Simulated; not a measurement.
Impurities on the P site of zinc-blende AlP. The bounds on chemical potentials count only the phases computed here; "not settled" covers levels within 0.1 eV of a band edge and carriers that are partly localised.

These are PBE, PAW (plane waves to 420 eV) values and carry that method's errors. Set-up: 64-site cell; 2×2×2 shifted k-points; host gap 1.63 eV; charged states image-corrected; no spin–orbit coupling; not converged in cell size; flagged in the runs: for some of the defects a doubtful potential alignment, a strain field that reaches the edge of the cell.

```tsv
impurity	neighbours in the neutral state (Å)	moment (μB)	E_f of the neutral state (eV; limit and bounding phases)	levels above the VBM (eV)
O	Al 1.93, Al 1.93, Al 1.93, Al 3.12, P 3.40, P 3.40, P 3.40	1.0	2.62 (Al-rich, corundum)	(+1/0) 1.34; (0/−1) 1.53
Bi	Al 2.63, Al 2.63, Al 2.63, Al 2.63	not spin-polarised	–	none in the gap
Se	Al 2.55, Al 2.55, Al 2.55, Al 2.55	1.0	0.83 (Al-rich, Al2Se3 (Cc))	shallow donor
Sb	Al 2.59, Al 2.59, Al 2.59, Al 2.59	not spin-polarised	–	none in the gap
Sn	Al 2.57, Al 2.57, Al 2.63, Al 2.63	1.0	3.47 (P-rich, SnP3 (R-3m))	not settled
Ge	Al 2.43, Al 2.43, Al 2.49, Al 2.49	1.0	–	not settled
Te	Al 2.68, Al 2.68, Al 2.68, Al 2.69	1.0	0.83 (Al-rich, Al2Te5 (C2/m))	shallow donor
```

Deep levels: O. Shallow donors: Se, Te. Shallow acceptors: none. No level in the gap: Bi, Sb. Not decided here: Sn, Ge.
